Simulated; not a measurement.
Effect of isotropic strain −1.85 % on FeCo

Consider FeCo (space group Cmmm, No. 65; a = 2.782 Å, b = 3.978 Å, c = 3.943 Å; ferromagnetic; a cell from a computed database, its experimental status unchecked; relaxed with 0.1 eV smearing).

Now apply this change: an isotropic linear strain of −1.85 %; the atoms relax in the strained cell.

Method: DFT with PBEsol, PAW potentials and a 420 eV plane-wave cutoff, spin-orbit coupling left out. Settings: 25×25×15 k-points, 0.1 eV Fermi–Dirac smearing.

| quantity | base | changed | shift |
|---|---|---|---|
| volume per atom | 10.91 Å³ | 10.31 Å³ | -0.594 Å³ |
| space group | Cmmm (No. 65) | Cmmm (No. 65) | – |
| shortest interatomic distance | 4.559 bohr | 4.475 bohr | -0.084 bohr |
| energy relative to the base (free energy F) | 0 meV/atom | +24 meV/atom | +24 meV/atom |
| band gap | zero | zero | – |
| magnetic state | ferromagnetic | ferromagnetic | – |
| largest site moment | 2.53 μB | 2.42 μB | -0.11 μB |

Final structure:

```
FeCo
1.0
    1.36505    -1.95239     0.00000
    1.36505     1.95239     0.00000
    0.00000     0.00000     3.87016
Fe Co
1 1
Cartesian
  1.36505   0.00000   1.93508
  0.00000   0.00000   0.00000
```

The magnetic state is the one reached from the starting moments; the real material's order can differ, and small cells can't hold many antiferromagnetic ones. Stability against distortions was not tested.
